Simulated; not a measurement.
LiC (Immm, No. 71; cell taken from a computed entry) was calculated with PBE-D3(BJ) (plane waves, PAW).

Settings: plane-wave cutoff 500 eV, scalar-relativistic PAW data made under PBE.

Computed at the level's own relaxed cell.

Task: Estimate the equilibrium volume per atom that the calculation returns.

Result: 
equilibrium volume per atom: 11.09 Å³/atom

Note: the relaxation could not lower the start's symmetry, so the cell can be a saddle point above a distorted one.
